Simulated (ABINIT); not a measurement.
**One base run on NbH2 (Fm-3m, 3 atoms in the cell) and variants with one or two settings moved**

```
CELL_PARAMETERS angstrom
      0.00000     2.28150     2.28150
      2.28150     0.00000     2.28150
      2.28150     2.28150     0.00000
ATOMIC_POSITIONS crystal
  Nb 0.00000 0.00000 0.00000
  H  0.25000 0.25000 0.25000
  H  0.75000 0.75000 0.75000
```

Base run A: PBEsol, norm-conserving pseudopotentials (PseudoDojo nc-sr-04 PBEsol standard) run with ABINIT 10.0.3, self-consistent single point.

Its settings: pseudos = [Nb.upf, H.upf]; ecut = 41 Ha; occopt = 3; tsmear = 0.05 eV; ngkpt = 8 8 8; nshiftk = 1; shiftk = 0 0 0; potentials = PseudoDojo nc-sr-04 PBEsol standard; nband = 13; kptopt = 1; nstep = 50; tolvrs = 1e-11.

The starting cell comes from a database of published, mostly measured structures (it also holds non-ambient and calculated ones), without a prior relaxation at this level. Spin polarisation is off. In the base run, with a pressure of about -5 GPa the cell is away from its equilibrium volume at this level.

ΔF is the free energy per atom less that of run A. A dash stands where there is no value to compare (another energy zero or no entropy term, no result, no spin, no clean gap, or a mesh too coarse for one). Total energies depend on the potentials, the functional and any Hubbard or dispersion term, so they are compared only between runs that share all of them.

Runs:
- B: nband: 13 → 12
- C: ecut: 41 Ha → 33 Ha
- D: 1 x 1 x 2 supercell, mesh divided to match; nband: 13 → 21; ngkpt: 8 8 8 → 8 8 4
- E: boxcutmin: default → 2
- F: tolvrs: 1e-11 → default; toldfe: default → 3.7e-08 Ha
- G: potentials: PseudoDojo nc-sr-04 PBEsol standard → PseudoDojo nc-sr-05 PBE standard; ixc: default → 23 [Wu-Cohen GGA]
- H: potentials: PseudoDojo nc-sr-04 PBEsol standard → PseudoDojo nc-fr-04 PBEsol standard (fully relativistic files, but run with nspinor = 1, so without spin–orbit coupling)
- I: ecutsm: default → 0.5 Ha
- J: npulayit: default → 20

```tsv
run	ΔF (meV/atom)	pressure (GPa)	k-points	valence electrons
A	0.00	-5.20	29	15
B	0.00	-5.20	29	15
C	11.5	-7.33	29	15
D	0.00	-5.20	35	30
E	0.00	-5.20	29	15
F	0.00	-5.20	29	15
G	–	-4.46	29	15
H	–	-5.09	29	15
I	0.02	-5.15	29	15
J	0.00	-5.20	29	15
```

Run C against A: The free energy goes up by 11.5 meV/atom and the pressure goes from -5.20 to -7.33 GPa.

Run E against A: The free energy hardly moves (within 1 meV/atom) and the pressure stays at -5.20 GPa, as 2 is already ABINIT's default for boxcutmin.
